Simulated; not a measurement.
Consider K in the bcc (W type) structure (space group Im-3m, No. 229; a = 5.288 Å; relaxed with 0.1 eV smearing). Axes: x, y, z lie along the cube axes.

Calculations: PBE, without spin-orbit coupling, earlier PAW set.

Before the change:

| Quantity | Value |
|---|---|
| Volume per atom | 73.94 Å³ |

It is then changed as follows: biaxial strain −1.95 %, plane normal [001], relaxed out of plane (Cartesian); in-plane vectors clamped, the third vector and the atoms free.

Q: Predict the new in-plane stress.

A: The mean in-plane stress (compression positive) comes out as 0.0 GPa.

Q: How does this affect the volume per atom?

A: The volume per atom shrinks by 0.26 Å³, from 73.94 Å³ to 73.68 Å³.

Whether these cells are dynamically stable was not tested.
